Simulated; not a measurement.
Formation energy of the bound charge states of Ba_Zr in monoclinic ZrO2 (start: the Zr site; 96-site cell, 2×2×2 shifted sampling) against the Fermi level, O-rich (Δμ(Zr) = -10.26 eV, Δμ(Ba) = -5.65 eV, bounded by BaO2 (I4/mmm); only phases computed here count, without BaZrO3, which would hold Δμ(Ba) lower and raise all the lines alike; gases as isolated molecules at 0 K). All values below come from PBE, PAW (plane waves to 420 eV).

Set-up: 96-site cell; 2×2×2 shifted k-points; charged states image-corrected; the neutral state, with two holes, started from zero moment only (no triplet tried, which could lie lower and move the crossing); no spin–orbit coupling; not converged in cell size; flagged in the runs: a host whose relaxation on this sampling wasn't shown to rest, a strain field that reaches the edge of the cell.

Left out: charge +1 (carrier in host band states).

```
E_F − E_VBM (eV)  q = 0  q = −1  q = −2
----------------  -----  ------  ------
0.00               3.33    4.02    4.63
0.42               3.33    3.59    3.78
0.85               3.33    3.17    2.93
1.27               3.33    2.74    2.08
1.70               3.33    2.32    1.23
2.12               3.33    1.89    0.38
2.55               3.33    1.47   -0.47
2.98               3.33    1.04   -1.32
3.40               3.33    0.62   -2.17
```

Crossings of the lowest lines: (0/−2) at 0.65 eV.
